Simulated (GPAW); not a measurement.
**Converging the k-point mesh: BAs (R3m, 2 atoms in the cell)**

```xyz
2
Lattice="0.0000 2.3828 2.3828 2.3828 0.0000 2.3828 2.3828 2.3828 0.0000" Properties=species:S:1:pos:R:3 pbc="T T T"
B      0.0289     0.0289     0.0289
As     1.1914     1.1914     1.1914
```

Level of theory: PBE, GPAW PAW datasets PBE (gpaw-data 1.0.1) (plane waves; GPAW).

Base settings: mode = pw; ecut = 900 eV; xc = PBE; kpts = 5 5 5; mesh shift (steps) = 0 0 0; occupations.name = fermi-dirac; occupations.width = 0.02 eV; nbands = -6; convergence.density = 1e-05 e/electron; convergence.bands = -4.

Only quantities that move along the ladder and can be compared are tabulated.

The count of work is k-points × plane waves × bands × iterations; it is no time. Core times come from one kind of shared machine, to one figure; runs under 30 s give none.

The starting cell has typed, rounded lattice constants, without a prior relaxation at this level. Its lattice was rescaled by up to half a per cent. One atom was moved a little off its site on purpose.

```csv
kpts,free energy less the last step's (meV/atom),largest difference of a force vector from the last step's (eV/Å),gap on the mesh (eV),count of work / last,core time / last (rough)
2 2 2,1464.88,0.340,0.979,0.0021,–
3 3 3,323.79,0.102,1.018,0.0032,–
4 4 4,90.68,0.036,1.104,0.0079,–
5 5 5,28.55,0.013,0.945,0.011,–
6 6 6,9.70,0.005,1.054,0.019,–
7 7 7,3.49,0.002,0.967,0.027,–
8 8 8,1.30,0.001,0.967,0.039,–
9 9 9,0.51,0.000,0.993,0.051,0.04
10 10 10,0.20,0.000,0.951,0.070,0.05
11 11 11,0.08,0.000,0.984,0.088,0.08
13 13 13,0.01,0.000,0.957,0.14,0.10
14 14 14,0.01,0.000,0.968,0.17,0.1
15 15 15,0.00,0.000,0.951,0.21,0.2
17 17 17,0.00,0.000,0.953,0.30,0.2
19 19 19,0.00,0.000,0.960,0.41,0.3
21 21 21,0.00,0.000,0.961,0.54,0.4
23 23 23,0.00,0.000,0.953,0.70,0.4
26 26 26,0.00,0.000,0.957,1.0,1
```

Coarsest kpts that holds the forces within 0.01 eV/Å of the last step, with all finer ones: 6 6 6, at 0.019 of the last step's count of work; the step before is off by 0.013 eV/Å.

Coarsest kpts that holds the free energy within 5 meV/atom of the last step, with all finer ones: 7 7 7, at 0.027 of the last step's count of work; the step before is off by 9.7 meV/atom.

The gap on the mesh jumps up and down from mesh to mesh; it is no smooth measure of convergence.
